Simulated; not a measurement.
Take ZrGeSe (space group P4/nmm, No. 129; a = 3.683 Å, c = 8.258 Å) as the base. Axes: x, y, z lie along a, b, c of the conventional cell.

All numbers come from PBEsol, scalar-relativistic without spin-orbit coupling.

Strains are applied to the cell and any free atomic positions relax; under biaxial strain the out-of-plane vector relaxes too.

One change was made to it. Results:

| quantity | base | after |
|---|---|---|
| shortest interatomic distance | 2.604 Å | 2.590 Å |
| pressure (mean of the normal stresses, compression positive) | 0.0 GPa | 0.8 GPa |
| band gap | zero | zero |

What was done to the base?
A. tensor shear ε_xy = +3.39 %
B. isotropic strain −2.41 %
C. isotropic strain −3.68 %
D. biaxial strain −0.55 %, plane normal [001], relaxed out of plane

D, biaxial strain −0.55 %, plane normal [001], relaxed out of plane. For comparison, the shortest interatomic distance in the other runs: isotropic strain −2.41 % gives 2.541 Å; tensor shear ε_xy = +3.39 % gives 2.516 Å; isotropic strain −3.68 % gives 2.508 Å.

Without a gap, meshes like the base's 13×13×6 leave anisotropic stresses uncertain by several tenths of a GPa, and small strain energies with them. Stability against distortions was not tested. The final runs are not spin-polarised. The zero or small gap of ZrGeSe can change with the level of theory.
